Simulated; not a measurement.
## Convergence test for the (100) slab of TiAl3 (cut from a parent of space group no. 139; 16 atoms in the cell)

```yaml
crystal:
  lattice:
    - [3.72742, 0.00000, 0.00000]
    - [0.00000, 8.34902, 0.00000]
    - [0.00000, 0.00000, 19.73330]
  atoms:
    - { symbol: Ti, position: [0.00000, 0.00000, 0.45158] }
    - { symbol: Ti, position: [0.50000, 0.50000, 0.35473] }
    - { symbol: Ti, position: [0.00000, 0.00000, 0.64527] }
    - { symbol: Ti, position: [0.50000, 0.50000, 0.54842] }
    - { symbol: Al, position: [0.50000, 0.00000, 0.35473] }
    - { symbol: Al, position: [0.50000, 0.25000, 0.45158] }
    - { symbol: Al, position: [0.00000, 0.25000, 0.35473] }
    - { symbol: Al, position: [0.00000, 0.50000, 0.45158] }
    - { symbol: Al, position: [0.00000, 0.75000, 0.35473] }
    - { symbol: Al, position: [0.50000, 0.75000, 0.45158] }
    - { symbol: Al, position: [0.50000, 0.00000, 0.54842] }
    - { symbol: Al, position: [0.50000, 0.25000, 0.64527] }
    - { symbol: Al, position: [0.00000, 0.25000, 0.54842] }
    - { symbol: Al, position: [0.00000, 0.50000, 0.64527] }
    - { symbol: Al, position: [0.00000, 0.75000, 0.54842] }
    - { symbol: Al, position: [0.50000, 0.75000, 0.64527] }
```

Computed with revPBE, PAW files made with PBE (plane waves).

The starting cell comes from a database of computed structures (which also holds hypothetical and non-ambient phases and stackings), without a prior relaxation at this level. The slab is cut from that crystal, and its faces are unrelaxed. Its lattice was rescaled in the plane by a random factor within 2.5 % of one. Spin polarisation is off.

Held fixed: kpoints.mp_grid.grid = 6 3 1; hamiltonian.xc = revpbe; hamiltonian.pseudopotentials = {kind: paw} (the program's default PAW files); scf.occupations.method = cold; scf.occupations.width = 0.1 eV.

ΔF is the free energy per atom less that of the last row (840 eV).

```
basis.ecutwfc  ΔF (meV/atom)  largest force (eV/Å)  plane waves  iterations
-------------  -------------  --------------------  -----------  ----------
170 eV                2416.5                 0.696         3027          12
210 eV                 703.7                 0.564         4273          11
250 eV                 174.9                 0.568         5507          10
295 eV                  29.6                 0.519         7103          10
335 eV                   7.1                 0.509         8573          10
380 eV                   2.2                 0.506        10331          10
420 eV                  1.07                 0.506        12003          10
485 eV                  0.39                 0.506        14903          10
545 eV                  0.19                 0.506        17695          10
630 eV                  0.11                 0.506        22057          10
735 eV                  0.04                 0.506        27823          10
840 eV                  0.00                 0.506        33999          10
```

Energy within 5 meV/atom of the last row: from basis.ecutwfc = 380 eV on; the one before it is off by 7.1 meV/atom.

Largest force within 0.02 eV/Å of the last row: from basis.ecutwfc = 295 eV on; the one before it is off by 0.062 eV/Å. The value it settles on is 0.506 eV/Å at this level of theory and with the other settings as held.

Keys are those of the program.
